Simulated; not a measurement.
We consider cubic perovskite RbZnF3, described by RPBE (PAW).

Numerical settings: plane-wave cutoff 520 eV, 8×8×8 k mesh, Fermi–Dirac smearing 0.01 eV, scalar-relativistic PAW data made under PBE.

Properties against volume:

| V (Å³/atom) | P (GPa) | direct gap at Γ (eV) | smallest gap on the k mesh (eV) |
|---|---|---|---|
| 14.694 | 3.99 | 5.053 | 3.885 |
| 15.007 | 2.51 | 4.896 | 3.823 |
| 15.319 | 1.18 | 4.745 | 3.762 |
| 15.632 | 0.00 | 4.600 | 3.701 |
| 15.945 | -1.06 | 4.460 | 3.642 |
| 16.257 | -2.00 | 4.326 | 3.583 |
| 16.570 | -2.84 | 4.196 | 3.524 |

The fundamental gap (3.70 eV at the equilibrium volume, with added k points) lies elsewhere than Γ–Γ.

Note: the cell is over a tenth larger than the published one: the level's own overestimate first of all, though another phase or state, or a fault of the published cell, is possible.

Spin–orbit coupling is not included.

The program is an electronic-structure code.
